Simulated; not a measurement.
Subject: the formation energy of PtTe (P4/mmm) from the elements. Reaction: Te (P3₁21) + Pt (fcc) → PtTe (P4/mmm). A negative value means that the right-hand side lies lower. The value is per atom of the solid.

PtTe (P4/mmm), 2 atoms in the cell; this is a structure built by hand that this text hasn't matched to a measured one; metallic (partly filled levels) with PBE, k-point mesh 12×12×8 on the run's own vectors.
```
PtTe
1.0
    3.57880     0.00000     0.00000
    0.00000     3.57880     0.00000
    0.00000     0.00000     3.05607
Pt Te
1 1
Direct
  0.00000   0.00000   0.00000
  0.50000   0.50000   0.50000
```

Te (P3₁21), 3 atoms in the cell, k-point mesh 12×12×6 on the run's own vectors. Conventional cell: a = b = 4.317 Å, c = 5.967 Å, α = β = 90.00°, γ = 120.00°.

Pt (fcc, Fm-3m), 1 atom in the cell, k-point mesh 26×26×26 on the run's own vectors. Conventional cell: a = b = c = 3.9300 Å, α = β = γ = 90.00°.

Plane-wave PAW calculations with the program, its PAW set soft_1, cutoff 420 eV, 500 eV for r2SCAN. The structures are at rest with PBE+D3(BJ); other levels are single points on them. Neutral cells; Fermi-Dirac smearing of at most 0.10 eV in the solids, energies taken to zero width. The lattices are those relaxed with PBE+D3(BJ), so at other levels the solids can be strained, which adds to the spread. A dispersion term (D3(BJ), or D4 for r2SCAN) was computed beside these levels and is taken off wherever the name lacks it. Space groups of crystals are read within 0.01 Å. No zero-point or thermal terms. The runs are scalar-relativistic, without spin-orbit coupling.

Problem. What is the computed value (r2SCAN+D4)?

Solution. 0.22 eV/atom, for Te (P3₁21) + Pt (fcc) → PtTe (P4/mmm).

Problem. List the value at the remaining levels and say how far they part.

Solution. 
```json
[
 {"Level": "PBE", "value (eV/atom)": "0.16", "less r2SCAN+D4": "-0.06"},
 {"Level": "r2SCAN", "value (eV/atom)": "0.24", "less r2SCAN+D4": "0.02"}
]
```

The levels shown span 0.08 eV/atom, from PBE (0.16) to r2SCAN (0.24).
